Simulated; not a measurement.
Relaxation of the outer planes of the (111) surface of ScAl3 in its 1x1 cell (cut with top plane 3 Al + Sc, bottom plane 3 Al + Sc), outermost plane spacing 2.37 Å in the ideal cut.

Level of theory: PBE (plane waves to 420 eV, PAW).

Slab: 40 atoms, Al30Sc10, 21.3 Å thick at the start; k 8x8x1, smearing 0.1 eV, dipole-corrected; all atoms relaxed; held to the start's symmetry, so lower structures may exist; no spin, no spin-orbit, no U.

```tsv
plane	atoms	bulk spacing to the next (Å)	relaxed spacing (Å)	change (%)	rumpling (Å)
1	3 Al + Sc	2.371	[?]	[?]	[?]
2	3 Al + Sc	2.371	2.400	1.2	0.08 (Al outermost)
```

Question: Some entries are withheld; supply them.

Answer: 
- 1, relaxed spacing (Å): 2.444
- 1, change (%): 3.1
- 1, rumpling (Å): 0.18 (Al outermost)
